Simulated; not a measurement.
Base system: C in the diamond structure (space group Fd-3m, No. 227; a = 3.5716 Å). Axes: x, y, z lie along the cube axes.

Level of theory: PBE (plane waves to 420 eV, PAW, no spin-orbit coupling).

Before the change:

| Item | Value |
|---|---|
| Shortest interatomic distance | 1.547 Å |

Perturbation: biaxial strain +3.00 %, plane normal [001], relaxed out of plane (Cartesian); in-plane vectors clamped, the third vector and the atoms free.

Estimate the effect on the shortest interatomic distance.

The shortest interatomic distance rises by 0.0276 Å (1.547 Å → 1.574 Å).

What happens to the out-of-plane strain?

The out-of-plane strain is -0.69 %.

How does this affect the hole mass?

The hole mass amounts to 0.52 mₑ out of plane, 0.28 mₑ in plane (at Γ).

The levels and masses belong to the bands next to the band gap. Masses are band curvatures over ±0.01 Å⁻¹ around the edge. No phonon test of stability was made.

The program is an electronic-structure code.
